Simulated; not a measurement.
Subject: the energy of the reaction as written. Reaction: cell B + 9 H2O (gas) → cell A. The sign is products less reactants.

Cell A: a hydroxylated quartz slab with water between its periodic images, composition Si24H50O73, 1.93 g/cm³, with a, b and their angle held at those of a 2×2 cell of SiO2 (quartz, P3₂21); spin state with PBE: run without spin, k-point mesh 3×3×1.
```yaml
crystal:
  lattice:
    - [9.83384, 0.00235, 0.15636]
    - [-4.91545, 8.51340, -0.29875]
    - [0.32204, -0.52891, 19.41768]
  atoms:
    - { symbol: Si, position: [0.98287, 0.18528, 0.09262] }
    - { symbol: Si, position: [0.25552, 0.26058, 0.27281] }
    - { symbol: Si, position: [0.20480, 0.96960, 0.18196] }
    - { symbol: O, position: [0.03078, 0.33546, 0.14863] }
    - { symbol: O, position: [0.12513, 0.14769, 0.08223] }
    - { symbol: O, position: [0.28504, 0.40544, 0.22587] }
    - { symbol: O, position: [0.33100, 0.04167, 0.12004] }
    - { symbol: O, position: [0.17485, 0.09863, 0.22535] }
    - { symbol: O, position: [0.42552, 0.28725, 0.03621] }
    - { symbol: Si, position: [0.99648, 0.25698, 0.36953] }
    - { symbol: Si, position: [0.25587, 0.33176, 0.56064] }
    - { symbol: Si, position: [0.22023, 0.05228, 0.46483] }
    - { symbol: O, position: [0.05871, 0.40531, 0.42620] }
    - { symbol: O, position: [0.14231, 0.23990, 0.33888] }
    - { symbol: O, position: [0.25677, 0.48271, 0.53074] }
    - { symbol: O, position: [0.37413, 0.11439, 0.41543] }
    - { symbol: O, position: [0.19800, 0.19538, 0.49770] }
    - { symbol: O, position: [0.42053, 0.29461, 0.30554] }
    - { symbol: O, position: [0.43963, 0.39065, 0.58232] }
    - { symbol: O, position: [0.14836, 0.27670, 0.62869] }
    - { symbol: H, position: [0.22033, 0.20983, 0.05519] }
    - { symbol: H, position: [0.46522, 0.29204, 0.98728] }
    - { symbol: H, position: [0.51566, 0.49127, 0.56377] }
    - { symbol: H, position: [0.14275, 0.19293, 0.65716] }
    - { symbol: Si, position: [0.97445, 0.70270, 0.08314] }
    - { symbol: Si, position: [0.24925, 0.75452, 0.27995] }
    - { symbol: Si, position: [0.19547, 0.47361, 0.18177] }
    - { symbol: O, position: [0.04068, 0.83000, 0.14924] }
    - { symbol: O, position: [0.10984, 0.66851, 0.04769] }
    - { symbol: O, position: [0.27550, 0.90060, 0.23652] }
    - { symbol: O, position: [0.29794, 0.57272, 0.11529] }
    - { symbol: O, position: [0.16317, 0.59241, 0.23194] }
    - { symbol: O, position: [0.47942, 0.80541, 0.03194] }
    - { symbol: Si, position: [0.99956, 0.76375, 0.37471] }
    - { symbol: Si, position: [0.25045, 0.81132, 0.55151] }
    - { symbol: Si, position: [0.22319, 0.54121, 0.46011] }
    - { symbol: O, position: [0.06580, 0.92906, 0.42055] }
    - { symbol: O, position: [0.13913, 0.73216, 0.34762] }
    - { symbol: O, position: [0.22413, 0.95767, 0.53130] }
    - { symbol: O, position: [0.36512, 0.58650, 0.40494] }
    - { symbol: O, position: [0.21747, 0.70046, 0.48150] }
    - { symbol: O, position: [0.41866, 0.78918, 0.30773] }
    - { symbol: O, position: [0.42616, 0.88823, 0.58256] }
    - { symbol: O, position: [0.11345, 0.69281, 0.60315] }
    - { symbol: H, position: [0.17427, 0.64412, 0.07632] }
    - { symbol: H, position: [0.57275, 0.83396, 0.00077] }
    - { symbol: H, position: [0.48531, 0.00416, 0.58812] }
    - { symbol: H, position: [0.09707, 0.71491, 0.65242] }
    - { symbol: Si, position: [0.47904, 0.19711, 0.08996] }
    - { symbol: Si, position: [0.75269, 0.25989, 0.27515] }
    - { symbol: Si, position: [0.71575, 0.97198, 0.18879] }
    - { symbol: O, position: [0.55511, 0.32536, 0.15476] }
    - { symbol: O, position: [0.59259, 0.14273, 0.04969] }
    - { symbol: O, position: [0.78951, 0.41985, 0.23985] }
    - { symbol: O, position: [0.83594, 0.03052, 0.12423] }
    - { symbol: O, position: [0.68135, 0.10934, 0.22000] }
    - { symbol: O, position: [0.91934, 0.20343, 0.01935] }
    - { symbol: Si, position: [0.49854, 0.26186, 0.37044] }
    - { symbol: Si, position: [0.75242, 0.30090, 0.55901] }
    - { symbol: Si, position: [0.73192, 0.03262, 0.46208] }
    - { symbol: O, position: [0.57544, 0.41859, 0.42217] }
    - { symbol: O, position: [0.63051, 0.22166, 0.33980] }
    - { symbol: O, position: [0.74590, 0.45100, 0.53288] }
    - { symbol: O, position: [0.87291, 0.09549, 0.40555] }
    - { symbol: O, position: [0.71082, 0.17905, 0.49166] }
    - { symbol: O, position: [0.91754, 0.29059, 0.30580] }
    - { symbol: O, position: [0.92457, 0.36756, 0.59373] }
    - { symbol: O, position: [0.61736, 0.20581, 0.61755] }
    - { symbol: H, position: [0.55103, 0.02835, 0.04692] }
    - { symbol: H, position: [0.97729, 0.30126, 0.99290] }
    - { symbol: H, position: [0.99728, 0.48197, 0.59079] }
    - { symbol: H, position: [0.64702, 0.16165, 0.65520] }
    - { symbol: Si, position: [0.48053, 0.70156, 0.09464] }
    - { symbol: Si, position: [0.75399, 0.75323, 0.27678] }
    - { symbol: Si, position: [0.71809, 0.47785, 0.18085] }
    - { symbol: O, position: [0.55246, 0.81884, 0.16328] }
    - { symbol: O, position: [0.57574, 0.61059, 0.07222] }
    - { symbol: O, position: [0.79039, 0.92020, 0.24870] }
    - { symbol: O, position: [0.83473, 0.54208, 0.11496] }
    - { symbol: O, position: [0.68585, 0.61307, 0.21692] }
    - { symbol: O, position: [0.91341, 0.75842, 0.01911] }
    - { symbol: Si, position: [0.49572, 0.74666, 0.36988] }
    - { symbol: Si, position: [0.76141, 0.81837, 0.56495] }
    - { symbol: Si, position: [0.72347, 0.53881, 0.46995] }
    - { symbol: O, position: [0.57092, 0.89506, 0.42640] }
    - { symbol: O, position: [0.62900, 0.70787, 0.34010] }
    - { symbol: O, position: [0.77789, 0.96800, 0.52762] }
    - { symbol: O, position: [0.88132, 0.62352, 0.42379] }
    - { symbol: O, position: [0.68038, 0.66548, 0.50936] }
    - { symbol: O, position: [0.91513, 0.77440, 0.30709] }
    - { symbol: O, position: [0.93171, 0.85317, 0.59322] }
    - { symbol: O, position: [0.65448, 0.78412, 0.63503] }
    - { symbol: H, position: [0.51667, 0.49669, 0.06035] }
    - { symbol: H, position: [0.97922, 0.78055, 0.97666] }
    - { symbol: H, position: [0.02124, 0.88145, 0.56207] }
    - { symbol: H, position: [0.69133, 0.74814, 0.67359] }
    - { symbol: O, position: [0.04116, 0.69747, 0.73766] }
    - { symbol: H, position: [0.01865, 0.58457, 0.73804] }
    - { symbol: H, position: [0.93877, 0.69385, 0.73904] }
    - { symbol: O, position: [0.23945, 0.33218, 0.88476] }
    - { symbol: H, position: [0.34089, 0.34845, 0.90008] }
    - { symbol: H, position: [0.20150, 0.38910, 0.91627] }
    - { symbol: O, position: [0.61545, 0.01273, 0.71004] }
    - { symbol: H, position: [0.65433, 0.01318, 0.75656] }
    - { symbol: H, position: [0.62120, 0.92888, 0.68135] }
    - { symbol: O, position: [0.81967, 0.34140, 0.85616] }
    - { symbol: H, position: [0.77342, 0.22584, 0.85873] }
    - { symbol: H, position: [0.87235, 0.36184, 0.81047] }
    - { symbol: O, position: [0.28373, 0.49375, 0.76996] }
    - { symbol: H, position: [0.27302, 0.44045, 0.81325] }
    - { symbol: H, position: [0.33955, 0.45460, 0.73976] }
    - { symbol: O, position: [0.50966, 0.30409, 0.90637] }
    - { symbol: H, position: [0.46439, 0.18834, 0.89416] }
    - { symbol: H, position: [0.62142, 0.35026, 0.89481] }
    - { symbol: O, position: [0.32516, 0.96674, 0.73969] }
    - { symbol: H, position: [0.23617, 0.85762, 0.74015] }
    - { symbol: H, position: [0.41965, 0.96429, 0.72089] }
    - { symbol: O, position: [0.01746, 0.02768, 0.84015] }
    - { symbol: H, position: [0.04203, 0.03347, 0.79032] }
    - { symbol: H, position: [0.09088, 0.13456, 0.85971] }
    - { symbol: O, position: [0.99663, 0.41312, 0.73648] }
    - { symbol: H, position: [0.97208, 0.36844, 0.68874] }
    - { symbol: H, position: [0.10686, 0.43423, 0.74591] }
    - { symbol: O, position: [0.39309, 0.00057, 0.87485] }
    - { symbol: H, position: [0.28921, 0.93328, 0.89604] }
    - { symbol: H, position: [0.36666, 0.99137, 0.82490] }
    - { symbol: O, position: [0.74666, 0.90236, 0.96219] }
    - { symbol: H, position: [0.81144, 0.01262, 0.98103] }
    - { symbol: H, position: [0.79354, 0.84496, 0.98170] }
    - { symbol: O, position: [0.10757, 0.04347, 0.70248] }
    - { symbol: H, position: [0.03595, 0.96087, 0.66864] }
    - { symbol: H, position: [0.19807, 0.02708, 0.70800] }
    - { symbol: O, position: [0.67470, 0.01660, 0.84834] }
    - { symbol: H, position: [0.71815, 0.96943, 0.87777] }
    - { symbol: H, position: [0.56911, 0.98700, 0.86705] }
    - { symbol: O, position: [0.50440, 0.39781, 0.71489] }
    - { symbol: H, position: [0.50637, 0.30413, 0.72626] }
    - { symbol: H, position: [0.48744, 0.38682, 0.66386] }
    - { symbol: O, position: [0.06477, 0.45021, 0.94466] }
    - { symbol: H, position: [0.97602, 0.42263, 0.91258] }
    - { symbol: H, position: [0.08042, 0.54046, 0.97597] }
    - { symbol: O, position: [0.07395, 0.82601, 0.89835] }
    - { symbol: H, position: [0.04653, 0.74150, 0.86315] }
    - { symbol: H, position: [0.05071, 0.90296, 0.87586] }
    - { symbol: O, position: [0.74682, 0.68168, 0.74176] }
    - { symbol: H, position: [0.65762, 0.56957, 0.73723] }
    - { symbol: H, position: [0.72948, 0.72673, 0.78484] }
```

Cell B: the same kind of slab with less water, composition Si24H32O64, 2.18 g/cm³, with a, b and their angle held at those of a 2×2 cell of SiO2 (quartz, P3₂21); spin state with PBE: run without spin, k-point mesh 3×3×2.
```
CELL_PARAMETERS angstrom
      9.83499    -0.00043     0.04444
     -4.91791     8.51585     0.15289
      0.07702     0.34863    15.74639
ATOMIC_POSITIONS crystal
  Si 0.00290 0.24729 0.08389
  Si 0.28892 0.27707 0.30994
  Si 0.23186 0.00173 0.19990
  O  0.07959 0.35027 0.16738
  O  0.10299 0.17185 0.04088
  O  0.32809 0.44074 0.26020
  O  0.35158 0.08555 0.11841
  O  0.20378 0.13003 0.24761
  O  0.48116 0.36387 0.02055
  Si 0.03136 0.25635 0.43246
  Si 0.25809 0.24851 0.66096
  Si 0.24542 0.00877 0.53929
  O  0.09217 0.39113 0.50267
  O  0.17650 0.24231 0.39347
  O  0.27808 0.41763 0.63199
  O  0.39069 0.08504 0.46958
  O  0.22408 0.15006 0.57532
  O  0.45354 0.29842 0.34351
  O  0.41608 0.27903 0.71120
  O  0.10994 0.13854 0.72659
  H  0.04403 0.05555 0.03839
  H  0.48026 0.33497 0.96159
  H  0.51957 0.34332 0.68330
  H  0.13122 0.16057 0.78813
  Si 0.99741 0.75081 0.08295
  Si 0.26664 0.75979 0.31614
  Si 0.23769 0.50323 0.19813
  O  0.06785 0.86479 0.16282
  O  0.11595 0.69912 0.03896
  O  0.29703 0.92216 0.26849
  O  0.34192 0.59718 0.11316
  O  0.19723 0.61977 0.24918
  O  0.49590 0.88692 0.02558
  Si 0.00824 0.73526 0.43505
  Si 0.26962 0.77352 0.66999
  Si 0.23865 0.51186 0.55849
  O  0.08653 0.88682 0.49322
  O  0.14225 0.70284 0.39645
  O  0.28959 0.92621 0.61587
  O  0.39039 0.61410 0.49571
  O  0.18271 0.61856 0.61050
  O  0.43223 0.79177 0.35382
  O  0.44448 0.80655 0.69305
  O  0.16032 0.73521 0.75649
  H  0.07496 0.58502 0.03787
  H  0.43485 0.86228 0.97282
  H  0.51900 0.91878 0.69946
  H  0.22335 0.77706 0.80825
  Si 0.50981 0.24863 0.08799
  Si 0.78873 0.27508 0.31664
  Si 0.73847 0.00192 0.20468
  O  0.57334 0.35438 0.17136
  O  0.63049 0.20301 0.04353
  O  0.82423 0.43493 0.26341
  O  0.84007 0.09399 0.11837
  O  0.70611 0.12340 0.25693
  O  0.99135 0.36666 0.01253
  Si 0.52025 0.25375 0.42728
  Si 0.75929 0.26665 0.66147
  Si 0.75439 0.02748 0.54164
  O  0.57124 0.39318 0.49464
  O  0.67180 0.24202 0.39766
  O  0.72036 0.40695 0.63452
  O  0.90620 0.08678 0.47741
  O  0.75347 0.18329 0.57287
  O  0.95351 0.30219 0.35374
  O  0.92390 0.34519 0.71293
  O  0.62709 0.13552 0.72780
  H  0.59109 0.08888 0.03951
  H  0.07730 0.41365 0.96526
  H  0.01145 0.44518 0.69084
  H  0.67065 0.10321 0.77800
  Si 0.50697 0.75607 0.08656
  Si 0.77152 0.76407 0.31720
  Si 0.73582 0.50137 0.20223
  O  0.57932 0.84995 0.17336
  O  0.61021 0.69237 0.03590
  O  0.82148 0.93205 0.26816
  O  0.84224 0.58944 0.11656
  O  0.69845 0.62205 0.25129
  O  0.96813 0.85711 0.01076
  Si 0.51546 0.76057 0.43471
  Si 0.77948 0.78227 0.65685
  Si 0.72243 0.50935 0.54899
  O  0.59733 0.91711 0.49004
  O  0.64605 0.72251 0.39571
  O  0.76384 0.93366 0.62617
  O  0.88302 0.57843 0.49116
  O  0.70217 0.65192 0.58376
  O  0.92856 0.77579 0.35600
  O  0.96388 0.83604 0.66822
  O  0.68936 0.70668 0.74927
  H  0.56804 0.57771 0.04049
  H  0.93972 0.81084 0.95425
  H  0.02393 0.94009 0.69325
  H  0.76303 0.69698 0.78953
  O  0.19340 0.48813 0.88706
  H  0.21180 0.40121 0.87330
  H  0.30012 0.58130 0.88665
  O  0.79644 0.38105 0.88223
  H  0.82888 0.35063 0.93525
  H  0.85686 0.36757 0.83660
  O  0.30796 0.86937 0.90006
  H  0.22680 0.82704 0.94611
  H  0.35393 0.98470 0.89385
  O  0.89633 0.69428 0.85561
  H  0.85905 0.58173 0.87146
  H  0.98358 0.72152 0.81426
  O  0.73647 0.03608 0.84950
  H  0.82029 0.02901 0.82056
  H  0.65286 0.92478 0.86208
  O  0.47138 0.19857 0.86984
  H  0.46215 0.21508 0.80813
  H  0.58676 0.24879 0.87774
  O  0.51306 0.72216 0.87471
  H  0.55453 0.70027 0.82235
  H  0.56335 0.70142 0.92342
  O  0.20209 0.21751 0.88126
  H  0.16186 0.19816 0.94164
  H  0.30220 0.21810 0.88317
```

Reference: an isolated H2O molecule (singlet) in a box of 11 × 13 × 13 Å.

Plane-wave PAW calculations with the program, its default PAW set, cutoff 420 eV, 500 eV for r2SCAN. The structures are at rest with PBE+D3(BJ), within the held lattices; other levels are single points on them. HSE06 runs on coarser k-point meshes, mended by the PBE difference between the two meshes. Neutral cells; Fermi-Dirac smearing of at most 0.05 eV in the solids, energies taken to zero width. The lattices are those relaxed with PBE+D3(BJ) or held as stated, so at other levels the solids can be strained, which adds to the spread. Larger cells are relaxed on a coarser mesh till forces fall under 0.03 eV/Å, which some starts already meet. A dispersion term (D3(BJ), or D4 for r2SCAN) was computed beside these levels and is taken off wherever the name lacks it. No zero-point or thermal terms. No structure search was made; lower ones may exist. Values are for these cell sizes.

What is the computed value (r2SCAN+D4)?

-5.06 eV, for cell B + 9 H2O (gas) → cell A.

How does the value move with the functional?


| Method | value (eV) | less r2SCAN+D4 |
|---|---|---|
| PBE | -4.73 | 0.33 |
| PBE+D3(BJ) | -5.33 | -0.27 |
| r2SCAN | -4.80 | 0.26 |
| HSE06 | -4.49 | 0.57 |

The levels shown span 0.84 eV, from PBE+D3(BJ) (-5.33) to HSE06 (-4.49).
